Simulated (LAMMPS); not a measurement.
Quenches with several potentials: a melt of CdTe (zinc blende), cooled from 2020 K to 300 K at 1e+14 K/s, at zero pressure. The cells held 1728 atoms with the sw potentials but only 64 with the bond-order ones. Early in the cooling the bond-order melts were swollen, reaching 49 to 82 Å³ per atom, against about 40 to 42 Å³ with sw. Their glasses' densities, coordination numbers and angle peaks are therefore rough, and differences between the rows aren't due to the potentials alone.

Models:
- CdTe.sw: classical MD, pair style sw, file CdTe.sw (LAMMPS); Wang, Stroud and Markworth, Phys Rev B, 40, 3129 (1989).
- CdTeZnSeHgS0.sw: classical MD, pair style sw, file CdTeZnSeHgS0.sw (LAMMPS); Zhou, Ward, Martin, van Swol, Cruz-Campa, and D. Zubia, Phys. Rev. B, 88, 085309 (2013).
- bond-order CdTe.bop.table: classical MD, pair style bop, file CdTe.bop.table (LAMMPS); Ward, Zhou, Wong, Doty, and Zimmerman, Phys Rev B, 85, 115206 (2012)
- bond-order CdTeSe.bop.table: classical MD, pair style bop, file CdTeSe.bop.table (LAMMPS); Zhou, Foster, van Swol, Martin, and Wong, J. Phys. Chem., 118, 20661 (2014)
- bond-order CdZnTe_v2.bop.table: classical MD, pair style bop, file CdZnTe_v2.bop.table (LAMMPS); Ward, Zhou, Wong, and Doty, J. Mol. Model., 19, 5469 (2013)

| potential | state | density | coordination number of Cd by Te | most common Te-Cd-Te angle | energy above the crystal | rough cost (ms per atom and simulated ps) |
|---|---|---|---|---|---|---|
| bond-order CdTe.bop.table | glass | 5.08 g/cm³ (one sample) | 3.73 (counted to 3.54 Å) | - | - | 30 to 100 |
| bond-order CdTeSe.bop.table | glass | 6.15 g/cm³ (one sample) | 3.43 (counted to 3.42 Å) | at the 3° bin centred on 106.5°, after smoothing over three bins (mean of all 111°) | - | 30 to 100 |
| bond-order CdZnTe_v2.bop.table | glass | 6.32 g/cm³ (one sample) | 3.72 (counted to 3.46 Å) | at the 3° bin centred on 94.5°, after smoothing over three bins (mean of all 109°) | - | 30 to 100 |
| CdTe.sw | glass | 5.54 g/cm³ (one sample) | 3.33 (counted to 3.58 Å) | at the 3° bin centred on 109.5°, after smoothing over three bins (mean of all 109°) | 0.230 eV/atom | 1 to 3 |
| CdTeZnSeHgS0.sw | glass | 5.65 g/cm³ (one sample) | 3.71 (counted to 3.54 Å) | at the 3° bin centred on 109.5°, after smoothing over three bins (mean of all 109°) | 0.284 eV/atom | 1 to 3 |

Costs are rough: whole-run CPU time with set-up and analysis, from shared machines, in bands a factor of about three wide.

Caution: the real compound melts congruently only under the pressure of its own vapour and loses its more volatile element when open.
